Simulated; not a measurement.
**What uniaxial strain ε_xx = +2.25 % does to ZnSnAs2**

Base system: ZnSnAs₂ in the chalcopyrite structure (space group I-42d, No. 122; a = 5.839 Å, c = 11.737 Å). Axes: x, y, z lie along a, b, c of the conventional cell.

Now apply this change: the cell is stretched by 2.25 % along x with no lateral relaxation; the atoms relax in the strained cell.

Level of theory: PBEsol, no spin-orbit coupling. Γ-centred 8×8×8 mesh, Fermi–Dirac width 0.05 eV.

```tsv
quantity	base	changed	shift
volume per atom	25.02 Å³	25.58 Å³	+0.56 Å³
space group	I-42d (No. 122)	I2_12_12_1 (No. 24)	–
shortest interatomic distance	2.449 Å	2.470 Å	+0.021 Å
energy relative to the base (free energy F)	0 meV/atom	+3.5 meV/atom	+3.5 meV/atom
pressure (mean of the normal stresses, compression positive)	0.0 GPa	-1.3 GPa	-1.3 GPa
band gap	zero	zero	–
largest internal atomic displacement	–	0.014 Å	–
stress (xx, yy, zz, yz, xz, xy; compression positive) (rough)	–	(-1.9, -1.0, -1.0, 0.0, 0.0, 0.0) GPa	–
```

Final structure:

```xyz
8
Lattice="-2.9854 2.9197 5.8687 2.9854 -2.9197 5.8687 2.9854 2.9197 -5.8687" Properties=species:S:1:pos:R:3 pbc="T T T"
Sn     0.0000     0.0000     5.8648
Sn     2.9854     0.0000     2.9383
As     1.3530     1.4599     1.4672
As    -1.4927     1.6122     4.4015
As     1.6324     1.4599     7.3359
As     4.4782     1.3075    -1.4672
Zn     0.0000     0.0000     0.0041
Zn     0.0000     2.9197     2.9303
```

Without a gap, meshes like the base's 8×8×8 leave anisotropic stresses uncertain by several tenths of a GPa, and small strain energies with them. Whether these cells are dynamically stable was not tested. The final runs are not spin-polarised. The zero or small gap of ZnSnAs2 can change with the level of theory.
